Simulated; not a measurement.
Start from V₂O₅ (space group Pmmn, No. 59; a = 3.5372 Å, b = 11.5145 Å, c = 4.3651 Å).

Method: Kohn–Sham DFT with the PBEsol functional, run with PAW and 420 eV plane waves, no SOC.

One change was made to it. Results:

```json
[
 {"quantity": "width of the top valence band", "base": "0.65 eV", "after": "0.87 eV"},
 {"quantity": "band gap (an upper bound: an edge found on the path is not a true extremum)", "base": "1.82 eV", "after": "1.61 eV"},
 {"quantity": "volume per atom", "base": "12.70 Å³", "after": "12.14 Å³"}
]
```

Q: What was done to the base?
A. P = 1.5 GPa
B. P = 3 GPa
C. P = 10 GPa
D. P = 7.5 GPa

A: A, P = 1.5 GPa. For comparison, the band gap in the other runs: P = 10 GPa gives 1.19 eV; P = 3 GPa gives 1.47 eV; P = 7.5 GPa gives 1.26 eV.

Each relaxation kept the symmetry of its starting cell; stability was not tested. The seeded moments were lost for the base. No Hubbard U is applied, and the spin state is the run's own (V2O5 without spin polarisation).
